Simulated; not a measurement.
## Antifluorite Li2Te

Method: LC-ωPBE (plane waves, PAW).

Settings: plane-wave cutoff 460 eV, 8×8×8 k mesh, Fermi–Dirac smearing 0.01 eV, scalar-relativistic PAW data made under PBE.

Cell (relaxed at this level):

```cif
data_Li2Te
_chemical_formula_sum 'Li2 Te1'
_space_group_name_H-M_alt 'P 1'
_space_group_IT_number 1
_cell_length_a 4.55120
_cell_length_b 4.55120
_cell_length_c 4.55120
_cell_angle_alpha 60.000
_cell_angle_beta 60.000
_cell_angle_gamma 60.000
loop_
_space_group_symop_operation_xyz
  'x, y, z'
loop_
_atom_site_label
_atom_site_type_symbol
_atom_site_fract_x
_atom_site_fract_y
_atom_site_fract_z
_atom_site_occupancy
Li1 Li 0.25000 0.25000 0.25000 1
Li2 Li 0.75000 0.75000 0.75000 1
Te1 Te 0.00000 0.00000 0.00000 1
```

- bulk modulus: 29.7 GPa
- band gap: 7.30 eV (on the SCF k mesh)
- smallest direct gap on the k points sampled: 8.55 eV
- pressure derivative B′ of the bulk modulus: 3.9

Spin–orbit coupling is not included; with these elements it can move the gap by several tenths of an eV or more.

Static lattice: no zero-point or thermal effects.

Computing time: roughly 30 core-minutes.
